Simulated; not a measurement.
The reference is BaAg2GeS4 (space group I-42m, No. 121; a = 6.846 Å, c = 8.279 Å). Axes: x, y, z lie along a, b, c of the conventional cell.

Level of theory: PBE, PAW, 420 eV (no spin-orbit coupling).

Modification: uniaxial strain ε_zz = +1.50 %, all other strain components held at zero; the atoms relax in the strained cell.

**Question.** Predict the stress tensor and what it implies for the stiffness.

**Answer.** Stress of the strained cell less that of the base (GPa, compression positive):
```
  -0.52    0.00    0.00
   0.00   -0.52    0.00
   0.00    0.00   -0.63
```

Then −Δσ_ii/ε with ε = 0.0150 gives secant stiffness values (nonlinear terms included at this strain): C33 ≈ 42 GPa, C13 ≈ 35 GPa and C23 ≈ 35 GPa.

No phonon test of stability was made.
